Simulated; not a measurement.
Results of LDA (PAW) for BaFI (P4/nmm, No. 129).

Numerical settings: plane-wave cutoff 520 eV, 8×8×4 k mesh (along the axes of the cell as run), Fermi–Dirac smearing 0.01 eV, scalar-relativistic PAW data made under PBE.

Cell (measured lattice):

Space group P4/nmm, origin choice 1 (No. 129); a = 4.6540 Å, b = 4.6540 Å, c = 7.9620 Å, α = 90.00°, β = 90.00°, γ = 90.00°

```json
[
 {"atom": "Ba", "site": "2c", "symmetry": "4mm", "x": "0.5000", "y": "0.0000", "z": "0.1704"},
 {"atom": "I", "site": "2c", "symmetry": "4mm", "x": "0.0000", "y": "0.5000", "z": "0.3478"},
 {"atom": "F", "site": "2a", "symmetry": "-4m2", "x": "0.0000", "y": "0.0000", "z": "0.0000"}
]
```

Task: Estimate the band gap that the calculation returns.

Result: 
- band gap = 3.79 eV

Note: cell and atoms aren't relaxed at this level (largest force component 0.26 eV/Å, pressure -3.0 GPa).

Spin–orbit coupling is not included.

Static lattice: no zero-point or thermal effects.

Cost on a shared machine: about 90 core-seconds (a rough figure).
